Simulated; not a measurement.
Start of a relaxation of hcp Zr (0 0 1) on 3C silicon carbide (1 1 1) (film strained to the substrate, started from cuts of the bulks and a machine-learned relaxation), prepared with a machine-learned potential:

```yaml
crystal:
  lattice:
    - [3.09713, 0.00000, 0.02005]
    - [1.54856, 2.68219, 0.00018]
    - [-0.46902, 0.12370, 26.01588]
  atoms:
    - { symbol: C, position: [0.01240, 0.46078, 0.02764] }
    - { symbol: C, position: [0.35110, 0.80729, 0.12456] }
    - { symbol: C, position: [0.70025, 0.14211, 0.22153] }
    - { symbol: C, position: [0.04616, 0.47811, 0.31875] }
    - { symbol: C, position: [0.39079, 0.80361, 0.41619] }
    - { symbol: C, position: [0.73842, 0.13054, 0.51184] }
    - { symbol: Si, position: [0.01533, 0.47409, 0.09789] }
    - { symbol: Si, position: [0.36394, 0.80902, 0.19667] }
    - { symbol: Si, position: [0.71023, 0.14513, 0.29426] }
    - { symbol: Si, position: [0.05448, 0.47105, 0.39161] }
    - { symbol: Si, position: [0.40257, 0.79808, 0.48871] }
    - { symbol: Si, position: [0.73969, 0.10693, 0.58237] }
    - { symbol: Zr, position: [0.07295, 0.43346, 0.66287] }
    - { symbol: Zr, position: [0.70067, 0.04320, 0.76781] }
    - { symbol: Zr, position: [0.02677, 0.39333, 0.87299] }
    - { symbol: Zr, position: [0.67516, 0.12608, 0.98308] }
```

Calculation: PBE (plane waves to 420 eV, PAW). No spin–orbit coupling; the runs are not spin-polarised. Its k-point mesh 12×12×1, Fermi–Dirac width 0.05 eV.

Held fixed: cell quantities a, b, gamma; free forces relaxed under 0.04 eV/Å.

Question: What does it relax into, and how much energy is released?

Answer: The energy falls by 0.148 eV, and the end has space group P1.

```yaml
crystal:
  lattice:
    - [3.09704, 0.00004, 0.03080]
    - [1.54853, 2.68221, 0.00382]
    - [-0.37898, 0.10699, 26.06175]
  atoms:
    - { symbol: C, position: [0.03235, 0.45886, 0.02753] }
    - { symbol: C, position: [0.36965, 0.79152, 0.12352] }
    - { symbol: C, position: [0.70656, 0.12530, 0.22057] }
    - { symbol: C, position: [0.04363, 0.45884, 0.31758] }
    - { symbol: C, position: [0.38071, 0.79246, 0.41458] }
    - { symbol: C, position: [0.71752, 0.12586, 0.51135] }
    - { symbol: Si, position: [0.03540, 0.45811, 0.09903] }
    - { symbol: Si, position: [0.37229, 0.79190, 0.19604] }
    - { symbol: Si, position: [0.70935, 0.12546, 0.29306] }
    - { symbol: Si, position: [0.04644, 0.45908, 0.39005] }
    - { symbol: Si, position: [0.38332, 0.79250, 0.48709] }
    - { symbol: Si, position: [0.72100, 0.12639, 0.58367] }
    - { symbol: Zr, position: [0.05587, 0.45921, 0.66505] }
    - { symbol: Zr, position: [0.68899, 0.09636, 0.77181] }
    - { symbol: Zr, position: [0.04085, 0.43545, 0.87222] }
    - { symbol: Zr, position: [0.69699, 0.12552, 0.98561] }
```
